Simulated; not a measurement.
A computed series for TlBr: pressure series

Base system: TlBr in the CsCl type structure (space group Pm-3m, No. 221; a = 3.840 Å).

Cell and atoms are relaxed at each pressure.

The values are results of LDA (PAW; 420 eV plane waves; spin-orbit coupling left out), not measurements.

| case | shortest interatomic distance | band gap | density |
|---|---|---|---|
| base | 6.284 bohr | 1.37 eV | 8.34 g/cm³ |
| pressure −2 GPa | 6.435 bohr | 1.57 eV | 7.76 g/cm³ |
| pressure −1 GPa | 6.350 bohr | 1.46 eV | 8.08 g/cm³ |
| pressure 0.9 GPa | 6.230 bohr | 1.29 eV | 8.56 g/cm³ |
| pressure 2.1 GPa | 6.170 bohr | 1.19 eV | 8.81 g/cm³ |
| pressure 4.5 GPa | 6.071 bohr | 0.90 eV | 9.25 g/cm³ |
| pressure 9 GPa | 5.932 bohr | 0.45 eV | 9.91 g/cm³ |
| pressure 15 GPa | 5.797 bohr | zero | 10.62 g/cm³ |
| pressure 22.5 GPa | 5.671 bohr | zero | 11.35 g/cm³ |
| pressure 30 GPa | 5.565 bohr | zero | 12.01 g/cm³ |

A case with no gap was solved on a k-mesh chosen for an insulator, which is coarse for it. With Tl present, leaving out spin-orbit coupling can change the band edges. Load acts through the strain it causes; cell and atoms are relaxed under it. Whether these cells are dynamically stable was not tested. Competing high-pressure phases were not computed. The final runs are not spin-polarised. A zero or small gap of TlBr under pressure 15 GPa and TlBr under pressure 22.5 GPa can be the functional's error rather than a property of the material.
